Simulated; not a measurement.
```xyz
32
Lattice="-5.7388 5.7388 5.7386 5.7391 -5.7388 5.7388 5.7388 5.7388 -5.7386" Properties=species:S:1:pos:R:3 pbc="T T T"
Al     5.7403     2.8679    -2.8638
Ga     5.7399    -0.0007     0.0024
Ga     5.7387    -2.8698     2.8664
Ga     2.8690     5.7388    -2.8709
Ga    -0.0010    -0.0007    -0.0023
Ga     2.8695     2.8673     0.0001
Al     2.8688    -0.0016     2.8681
Ga     5.7394     2.8691     2.8726
Al     2.8696    -2.8628     5.7388
Ga     0.0002     5.7412     0.0010
Al    -0.0013     2.8679     2.8639
Ga     2.8699     5.7388     2.8711
Ga    -0.0001     0.0024     5.7377
Ga     2.8696     2.8734     5.7388
Al    -2.8687     5.7373     2.8707
Al    -2.8694     2.8650     5.7386
As     1.4390    -1.4376     4.2996
As     7.1780     1.4404     1.4306
As     1.4347     4.3038    -1.4351
As    -1.4346     1.4424     4.3017
As     1.4356     1.4337     1.4418
As     4.3043     4.3038     1.4353
As     4.2986     1.4321     4.3000
As    -4.2951     4.3028     4.3049
As    -1.4389     4.3012     1.4391
As     1.4347     7.1813     1.4370
As     1.4299     4.2986     4.2984
As     4.3001    -4.2985     4.3083
As     1.4406     1.4321     7.1775
As     4.3090     4.2986    -4.2983
As     4.3034     1.4337    -1.4416
As     4.2952    -1.4360     1.4338
```

The mixing enthalpy is taken against the end members in the zinc blende type, relaxed in the same cell and mesh.

Method: PBE (plane waves to 420 eV, PAW). Spin–orbit coupling is left out; PBE gaps are too small against experiment. Its k-point mesh 3×3×3, Fermi–Dirac width 0.01 eV.

### Question
Give the composition and order of this alloy cell, and its volume, bond lengths, mixing enthalpy and gap.

### Answer
A 32-atom cell of (Al,Ga)As started in the zinc blende structure, site fractions Al 0.375, Ga 0.625, short-range order -0.07 among the nearest mixed sites (0 is random, a negative value favours unlike neighbours), space group C2 at the end.
The volume per atom is 23.63 Å³. The As–Ga bonds (within 1.22 times the sum of covalent radii) comes out as 2.488 Å on average, from 2.486 to 2.493 (40), the Al–As bonds (within 1.22 times the sum of covalent radii) is 2.480 Å on average, from 2.479 to 2.481 (24) and the mixing enthalpy per site of the mixed sublattice is 6 meV. The departure of the mean lattice parameter from Vegard's line is under 0.15 %, inside the noise of the relaxations and the PBE gap over the mesh and listed points off it is 0.74 eV.
